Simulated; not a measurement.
Wurtzite ZnTe (metastable phase), treated with r²SCAN (plane waves, PAW).

Numerical settings: plane-wave cutoff 560 eV, 12×12×6 k mesh (along the axes of the cell as run), Fermi–Dirac smearing 0.01 eV, scalar-relativistic PAW data made under PBE.

Shape and atoms are relaxed at each volume.

The direct gap at Γ against volume; x = 100 ln(V/28.584 Å³). One gap is withheld.

```
V (Å³/atom)      x  gap (eV)
-----------  -----  --------
27.440       -4.08         ?
28.012       -2.02     1.928
28.584        0.00     1.827
29.156        1.98     1.725
29.727        3.92     1.632
```

Task: Fit a straight line to the rows shown, give the volume deformation potential and predict the withheld gap.

Result: Means of the 4 rows: x̄ = 0.970, ȳ = 1.7780 eV. Σ(x − x̄)(y − ȳ) = -0.9803 and Σ(x − x̄)² = 19.604, so the slope is -0.0500 eV per unit of x, and dE_g/d ln V = -5.0 eV. At x = -4.08: 1.7780 + (-0.0500) × (-4.08 − (0.970)) = 2.030 eV. The run gives 2.036 eV, 0.006 eV above the line.

Spin–orbit coupling is not included; with these elements it can move the gap by several tenths of an eV or more.
